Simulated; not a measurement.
Data:

```
PbTe
1.0
   -0.05227     3.25442     3.26854
    3.25442    -0.05227     3.26854
    3.20215     3.20215     0.00000
Te Pb
1 1
Direct
  0.00000   0.00000   0.00000
  0.50000   0.50000   0.50000
```

Calculation: r2SCAN with spin-orbit coupling, rigid bands (plane waves, PAW). Condition of this run: uniaxial stress along [110] of 1 GPa (compression positive) (the target of the relaxation). How the cell was made: cell and atoms relaxed with r2SCAN, then loaded as said.

Is this a good metal at this level?

No. No gap is resolved, and few carriers conduct, as in a semimetal or a zero-gap semiconductor. N(E_F) = 0.0037 states/eV a cell at 300 K and the Drude plasma energy along the best axis is 0.21 eV, far under that of a simple or noble metal, by more than a factor of ten.
